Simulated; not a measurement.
**Smallest direct gap on the k points sampled of MgSe (P6₃mc, No. 186; start mp-1018040; another space group than a measured phase of this formula) at several levels of theory**

No measured value is used here.

Task: Put these levels in order of the smallest direct gap on the k points sampled that they give for MgSe (P6₃mc, No. 186; start mp-1018040; another space group than a measured phase of this formula), smallest first: G0W0@PBEsol, HSE06+SOC, PBEsol+SOC, r²SCAN+SOC.

Result: PBEsol+SOC (2.42 eV), r²SCAN+SOC (3.27 eV), HSE06+SOC (3.54 eV), G0W0@PBEsol (4.15 eV)

Computed values are for a static lattice. Spin–orbit coupling is included only where a level's name says +SOC; with heavier elements it mostly lowers gaps and can invert bands.  A ± on a computed value is a rough bar: the spread of its extrapolation, a floor set from checks against published values, or a statistical error. Values are at the PBEsol cell. Cutoffs and k meshes differ between the levels. The program's density-functional and Hartree–Fock values are scalar-relativistic unless marked +SOC, with PAW data made under PBE.

A start named mp-… is a Materials Project structure, which can be a computed phase never made.
